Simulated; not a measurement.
Antifluorite Li2Te was calculated with PBE+SOC (plane waves, PAW).

Numerical settings: plane-wave cutoff 520 eV, 10×10×10 k mesh, Fermi–Dirac smearing 0.01 eV, PAW data made under PBE.

The cell is scaled about its equilibrium volume:

```tsv
V (Å³/atom)	P (GPa)	direct gap at Γ (eV)	smallest gap on the k mesh (eV)
21.671	1.81	3.121	2.152
22.132	1.15	3.038	2.182
22.593	0.54	2.959	2.211
23.054	0.00	2.882	2.237
23.515	-0.49	2.809	2.262
23.976	-0.94	2.738	2.285
24.438	-1.35	2.670	2.306
```

The fundamental gap (2.24 eV at the equilibrium volume, with added k points) lies elsewhere than Γ–Γ.
